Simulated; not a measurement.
# Be₅Au (F-43m, No. 216)

Calculation: PBE-D4 (PAW).

Settings: plane-wave cutoff 500 eV, scalar-relativistic PAW data made under PBE.

Cell: relaxed at this level.

```yaml
equilibrium_volume_per_atom: 9.30 Å³/atom
lattice_parameter_a: 6.067 Å
```

Note: a distance lies near a switch of the dispersion term, which can move the cell.

Spin–orbit coupling is not included; it can shift volumes and moduli of such heavy elements.

Static lattice: no zero-point or thermal effects.

The result took very roughly 90 core-seconds.

The program is a first-principles code.
